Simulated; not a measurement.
zinc blende InAs, (001) cell, strained to GaAs -3.0% (held in plane at the lattice of GaAs strained by -3 %): strain -9.89 and -9.89 % in plane, +10.02 % along the normal after relaxing.

```yaml
crystal:
  lattice:
    - [3.94224, 0.00000, 0.00000]
    - [0.00000, 3.94224, 0.00000]
    - [0.00000, 0.00000, 6.80696]
  atoms:
    - { symbol: In, position: [0.00000, 0.00000, 0.00000] }
    - { symbol: As, position: [0.50000, 0.00000, 0.25000] }
    - { symbol: In, position: [0.50000, 0.50000, 0.50000] }
    - { symbol: As, position: [0.00000, 0.50000, 0.75000] }
```

Methods: PBE (plane waves to 420 eV, PAW); r2SCAN (plane waves to 500 eV, PAW); PBE with spin-orbit coupling (plane waves to 420 eV, PAW); HSE06 (plane waves to 420 eV, PAW); HSE06 with spin-orbit coupling (plane waves to 420 eV, PAW). Geometries and values that name no level are of the first. Values not marked SOC have no spin–orbit coupling; PBE gaps are too small against experiment. Its k-point mesh 8×8×5, Fermi–Dirac width 0.01 eV. HSE06 ran on meshes of its own (5×5×3, 4×4×3); its edges and gaps are taken over the mesh and over extra points off it, mostly where PBE has its edges.

All levels ran on one geometry.

```
level       mesh                          gap (eV)  valence edge over the mean potential (eV)  conduction edge (eV)
---------  -----  --------------------------------  -----------------------------------------  --------------------
PBE        8×8×5  closed, bands overlapping by 0.1                                          –                     –
r2SCAN     8×8×5                        under 0.05                                          –                     –
HSE06      5×5×3                               ___                                          –                     –
PBE+SOC    8×8×5                        under 0.05                                          –                     –
HSE06+SOC  4×4×3                               ___                                        ___                   ___
```

Question: Some entries are withheld; supply them.

Answer: 
- HSE06, gap (eV): under 0.05
- HSE06+SOC, gap (eV): 0.12
- HSE06+SOC, valence edge over the mean potential (eV): 2.70
- HSE06+SOC, conduction edge (eV): 2.82
